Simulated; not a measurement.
Defect: interstitial H in Al2ZnTe4 (I-4), charge state +1. The step: a concerted move, in which H travels most; the atom moves 2.50 Å along (-0.20, -0.34, -0.06) of the unit cell; the moving atom starts with neighbours Te at 1.70 Å and ends with Te at 1.70 Å. DFT values are from the program (plane-wave PAW, 420 eV unless said) in a cell of 56 host sites, spin-restricted, static, with no finite-size correction. The charge state is imposed; whether it is stable for some Fermi level was not computed. Sites that were not tried may lie lower. For the PBE band: the saddle point's order was not checked.

| Level | Forward barrier (eV) | Cost of the band or of the saddle's single point |
|---|---|---|
| PBE, the Γ point alone, band relaxed | 0.46 | around 22 core-minutes (rough) |
| PBE, a 2×2×2 k-point mesh shifted by half a step, same geometries | 0.44 | very roughly 5 core-minutes |
| r2SCAN at 500 eV, the Γ point alone, same geometries | 0.53 | about 2.1 core-minutes (a rough figure) |

The program is a quantum-chemistry and plane-wave code.
